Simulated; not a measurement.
## Mg2Ge, pressure series

Start from Mg2Ge in the anti-fluorite structure (space group Fm-3m, No. 225).

```
Mg2Ge
1.0
    0.00000     3.21059     3.21059
    3.21059     0.00000     3.21059
    3.21059     3.21059     0.00000
Ge Mg
1 2
Direct
  0.00000   0.00000   0.00000
  0.25000   0.25000   0.25000
  0.75000   0.75000   0.75000
```

Cell and atoms are relaxed at each pressure.

The values are results of DFT with PBE, PAW potentials and a 420 eV plane-wave cutoff, no spin-orbit coupling, not measurements.

| pressure (GPa) | volume per atom (Å³/atom) |
|---|---|
| -2 | 23.061 |
| -1 | 22.535 |
| 0 | 22.063 |
| 0.3 | 21.933 |
| 0.7 | 21.764 |
| 1.5 | 21.446 |
| 3 | ? |
| 5 | 20.276 |
| 10 | 19.023 |

Problem. Fit the third-order Birch–Murnaghan form P(V) = (3B₀/2)[(V₀/V)^(7/3) − (V₀/V)^(5/3)]·[1 + (3/4)(B₀′ − 4)((V₀/V)^(2/3) − 1)] (squares taken in P) to the rows shown and predict the withheld row.

Solution. Least squares on the printed values gives V₀ = 22.065 Å³/atom, B₀ = 49.7 GPa, B₀′ = 4.1; this predicts 20.904 Å³/atom, and the run gives 20.904 Å³/atom, in agreement.

Load acts through the strain it causes; cell and atoms are relaxed under it. Whether these cells are dynamically stable was not tested. Competing high-pressure phases were not computed. All final runs are without spin polarisation.
